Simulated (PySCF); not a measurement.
PySCF 2.14.0, B3LYP/def2-svp, df: Ga(Me)(OMe)(NMe2) (C[O][Ga]([CH3])[N](C)C), 19 atoms. The geometry is a generated start, not checked to be a minimum at this level.

| Item | Result |
|---|---|
| task | energy |
| method | b3lyp |
| basis | def2-svp |
| two-electron scheme | density fitting |
| mol.max_memory | 3000 MB |
| mf.max_cycle | 100 |
| mf.conv_tol | 1e-09 (default) |
| mf.grids.level | 3 (default) |
| basis functions | 176 |
| grid points | 223056 |

```xyz
19

Ga     0.6917    -0.3477    -0.0133
C      2.4485    -0.9549     0.8000
H      2.3865    -2.0109     1.0642
H      2.7107    -0.3737     1.6826
H      3.2176    -0.8351     0.0380
O      0.5290    -1.0307    -1.6032
C     -0.1855    -1.3134    -2.7842
H     -0.0018    -0.5387    -3.5343
H      0.1620    -2.2734    -3.1773
H     -1.2607    -1.3805    -2.5996
N     -0.7068     0.6125     0.7880
C     -1.6895     1.3673     0.0344
C     -0.6247     1.0247     2.1735
H     -2.6949     1.1936     0.4373
H     -1.4942     2.4482     0.0665
H     -1.6705     1.0397    -1.0078
H     -0.3833     2.0906     2.2799
H     -1.5818     0.8426     2.6775
H      0.1476     0.4396     2.6778
```

With the defaults (mf.DIIS = CDIIS, mf.diis = true, mf.level_shift = 0, mf.diis_space = 8, mf.init_guess = minao, mf.damp = 0, mf.diis_start_cycle = 1) it converges in 13 Fock builds. One run each on 2 threads, 1 BLAS thread, with these changes:
- mf.DIIS = EDIIS
- mf.diis_space = 20
- mf.damp = 0.3, mf.diis_start_cycle = 4
- mf.diis = false
- mf.init_guess = sap
- mf.diis = false, mf.damp = 0.7, mf.diis_start_cycle = 999
- mf.level_shift = 0.1 Hartree
- mf.init_guess = 1e
- mf.level_shift = 1 Hartree

Name the settings that don't reach the solution of the defaults.

No convergence: mf.DIIS = EDIIS; mf.diis = false (the run ends without SCF convergence in 100 cycles). The rest reach the solution of the defaults.

```csv
setting,Fock builds,end
the defaults,13,same solution
mf.level_shift = 0.1 Hartree,13,same solution
mf.diis_space = 20,13,same solution
mf.init_guess = sap,16,same solution
"mf.damp = 0.3, mf.diis_start_cycle = 4",16,same solution
mf.init_guess = 1e,27,same solution
"mf.diis = false, mf.damp = 0.7, mf.diis_start_cycle = 999",28,same solution
mf.level_shift = 1 Hartree,44,same solution
mf.DIIS = EDIIS,101,no convergence
mf.diis = false,101,no convergence
```
